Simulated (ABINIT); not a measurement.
A self-consistent single point of ZnS (R3m, 2 atoms in the cell) with ABINIT.

Method: PBE, PAW (JTH v2.0 PBE PAW) (plane waves; ABINIT 10.0.3).

```
ZnS
1.0
    0.00000     2.71853     2.71853
    2.71853     0.00000     2.71853
    2.71853     2.71853     0.00000
Zn S
1 1
Direct
  0.00531   0.00531   0.00531
  0.25000   0.25000   0.25000
```

Reference input (self-consistent single point, DFT, PBE, plane waves, PAW (JTH v2.0 PBE PAW)): pseudos = [Zn.GGA_PBE-JTH.xml, S.GGA_PBE-JTH.xml]; ecut = 30 Ha; pawecutdg = 60 Ha; pawxcdev = 0; occopt = 3; tsmear = 0.00073499 Ha; ngkpt = 4 4 4; nshiftk = 1; shiftk = 0 0 0; potentials = JTH v2.0 PBE PAW; nband = 14; kptopt = 1. This run's input differs from it in these lines:

```diff
@@ -26,3 +26,3 @@
 nstep 50
-tolvrs 1.0e-12
+toldfe 0.0037
 prtwf 0
```

Output, abridged:

```
--- !BeginCycle
solver: {iscf: 17, nstep: 50, nline: 4, wfoptalg: 10, }
tolerances: {toldfe: 3.70E-03, }
...

     iter   Etot(hartree)      deltaE(h)  residm     nres2
 ETOT  1  -74.151633682999    -7.415E+01 9.540E+00 7.389E+00
 ETOT  2  -74.711160907596    -5.595E-01 2.090E-01 7.564E+00
 ETOT  3  -74.695950083184     1.521E-02 1.031E-01 2.255E+00
 ETOT  4  -74.694397635689     1.552E-03 3.158E-02 5.517E-01
 ETOT  5  -74.693778164525     6.195E-04 1.831E-02 1.815E-01
 At SCF step    5, etot is converged :
  for the second time, diff in etot=  6.195E-04 < toldfe=  3.700E-03

 Cartesian components of stress tensor (hartree/bohr^3)
  sigma(1 1)= -8.30160133E-06  sigma(3 2)= -2.50996841E-05
  sigma(2 2)= -8.30160133E-06  sigma(3 1)= -2.50996841E-05
  sigma(3 3)= -8.30160133E-06  sigma(2 1)= -2.50996841E-05

 ----iterations are completed or convergence reached----

 reduced coordinates (array xred) for    2 atoms
       0.005308999979      0.005308999979      0.005308999979
       0.249999998902      0.249999998902      0.249999998902
 cartesian forces (eV/Angstrom) at end:
    1     -0.19056508010940    -0.19056508010940    -0.19056508010940
    2      0.19056508010940     0.19056508010940     0.19056508010940
 frms,max,avg= 1.9056508E-01 1.9056508E-01   6.702E-03  6.702E-03  6.702E-03 e/A
   [... lines left out ...]
 Fermi (or HOMO) energy (hartree) =   0.23877   Average Vxc (hartree)=  -0.34181
 Fermi (or HOMO) energy (eV) =   6.49723   Average Vxc (eV)=  -9.30120
   [... lines left out ...]
'-kT*entropy'       :  5.64479497511144E-16
total_energy        : -7.47299065787635E+01
total_energy_eV     : -2.03350417373667E+03
...

-Cartesian components of stress tensor (GPa)         [Pressure=  2.4424E-01 GPa]
- sigma(1 1)= -2.44241502E-01  sigma(3 2)= -7.38458076E-01
- sigma(2 2)= -2.44241502E-01  sigma(3 1)= -7.38458076E-01
- sigma(3 3)= -2.44241502E-01  sigma(2 1)= -7.38458076E-01

 Calculation completed.
```

The run converged in 5 iterations. Against the reference run the free energy is nearly the same (within 1 meV/atom), the pressure goes from 0.51 to 0.24 GPa, the largest force goes from 0.304 to 0.330 eV/Å and the gap on the mesh goes from 1.985 to 1.884 eV.

The starting cell has typed, rounded lattice constants, without a prior relaxation at this level. Its lattice was rescaled by up to half a per cent. One atom was moved a little off its site on purpose.
